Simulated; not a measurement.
This concerns the energy of one form of Al over another. The value is E(A) − E(B), in meV per atom.

A: Al (P6/mmm), 2 atoms in the cell; this is a structure built by hand that this text hasn't matched to a measured one, k-point mesh 14×18×18 on the run's own vectors.
```
Al
1.0
    0.00000     0.00000     2.72292
    4.49319     0.00000     0.00000
   -2.24660     3.89122     0.00000
Al
2
Cartesian
  0.00000   2.59415   1.36146
  2.24660   1.29707   1.36146
```

B: Al (fcc, Fm-3m), 1 atom in the cell, k-point mesh 26×26×26 on the run's own vectors.
```xyz
1
Lattice="0.0000 1.9917 1.9917 1.9917 0.0000 1.9917 1.9917 1.9917 0.0000" Properties=species:S:1:pos:R:3 pbc="T T T"
Al     0.0000     0.0000     0.0000
```

Computed with an electronic-structure code (plane waves, PAW), the program's default PAW set, cutoff 420 eV, 500 eV for r2SCAN. The structures are at rest with PBE+D3(BJ); other levels are single points on them. Neutral cells; Fermi-Dirac smearing of at most 0.10 eV in the solids, energies taken to zero width. The lattices are those relaxed with PBE+D3(BJ), so at other levels the solids can be strained, which adds to the spread. A dispersion term (D3(BJ), or D4 for r2SCAN) was computed beside these levels and is taken off wherever the name lacks it. Static lattices, no vibrational contributions. No phonons were computed, so the higher form may be unstable once its symmetry is let go.

### Question
Predict the value from PBE+D3(BJ).

### Answer
619 meV/atom for A less B, so Al (fcc, Fm-3m) (B) lies lower.

### Question
What do the other levels give, and how wide is the spread?

### Answer
```
Functional  value (meV/atom)  less PBE+D3(BJ)
----------  ----------------  ---------------
PBE                      497             -122
r2SCAN                   550              -69
```

The levels span 122 meV/atom, from PBE (497) to PBE+D3(BJ) (619).

The program is a code for electronic structure.
